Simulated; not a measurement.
ZnO (F-43m), PBEsol with spin-orbit coupling, rigid bands: Condition of this run: hydrostatic pressure 10 GPa (the target of the relaxation). band gap 0.64 eV, N_c = 1.33e18 cm⁻³ and N_v = 6.85e19 cm⁻³ at 300 K, conductivity masses of 0.152 mₑ (electrons) and 1.74 mₑ (holes). Take k_BT = 0.02585 eV.

A film of it is 8 nm thick. Estimate the confinement energies in an infinite well.

ħ²π²/(2m t²) = 0.376 eV·nm²/(m/mₑ × t²) gives 38.7 meV for electrons and 3.38 meV for holes, so the gap would widen to about 0.68 eV. Finite barriers and nonparabolic bands lower this, and with several valleys or bands the heaviest mass along the normal sets the lowest level, not this average.

What thermal injection velocity √(2k_BT/πm) limits a ballistic channel?

1.38e7 cm/s for electrons and 4.08e6 cm/s for holes, a ratio of √(m_h/m_e) = 3.38, for dilute carriers.

What built-in voltage has an abrupt junction with N_A = 1e16 and N_D = 1e17 cm⁻³, all dopants ionised?

V_bi = E_g/e − (k_BT/e) ln(N_c N_v/(N_A N_D)) = 0.64 − 0.02585 × 11.42 = 0.34 V. It follows the computed gap one for one, and PBEsol puts ZnO's gap far too low, so a real junction would have a much higher built-in voltage.

Rigid, parabolic bands with the computed gap; masses take one relaxation time for all states.
